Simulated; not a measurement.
K, response to strain

The reference is K in the bcc (W type) structure (space group Im-3m, No. 229; a = 5.215 Å; relaxed with 0.1 eV smearing). Axes: x, y, z lie along the cube axes.

Strains are applied to the cell and any free atomic positions relax; under biaxial strain the out-of-plane vector relaxes too.

Computed with PBEsol, PAW, 420 eV (without spin-orbit coupling).

Notes on the quantities. energy relative to the base: free energy F; in-plane stress: mean in-plane stress (compression positive).

| variant | energy relative to the base | ratio −ε⊥/ε∥ | in-plane stress |
|---|---|---|---|
| base | 0 meV/atom | – | – |
| biaxial strain −2.50 %, plane normal [001], relaxed out of plane | +0.3 meV/atom | … | 0.0 GPa |
| biaxial strain −2.00 %, plane normal [001], relaxed out of plane | +0.2 meV/atom | 1.99 | 0.0 GPa |
| biaxial strain −1.50 %, plane normal [001], relaxed out of plane | +0.2 meV/atom | 1.99 | 0.0 GPa |
| biaxial strain −1.00 %, plane normal [001], relaxed out of plane | +0.1 meV/atom | 2.02 | 0.0 GPa |
| biaxial strain +0.50 %, plane normal [001], relaxed out of plane | 0.0 meV/atom | – | 0.0 GPa |
| biaxial strain +1.00 %, plane normal [001], relaxed out of plane | +0.1 meV/atom | 1.39 | 0.0 GPa |
| biaxial strain +1.50 %, plane normal [001], relaxed out of plane | +0.2 meV/atom | 1.39 | 0.0 GPa |
| biaxial strain +2.00 %, plane normal [001], relaxed out of plane | +0.3 meV/atom | 1.39 | 0.0 GPa |
| biaxial strain +2.50 %, plane normal [001], relaxed out of plane | … | 1.37 | … |

Q: Fill in the withheld entries from the trend.

A: 
- biaxial strain −2.50 %, plane normal [001], relaxed out of plane, ratio −ε⊥/ε∥: 2.01
- biaxial strain +2.50 %, plane normal [001], relaxed out of plane, energy relative to the base: +0.6 meV/atom
- biaxial strain +2.50 %, plane normal [001], relaxed out of plane, in-plane stress: -0.1 GPa

Stability against distortions was not tested.
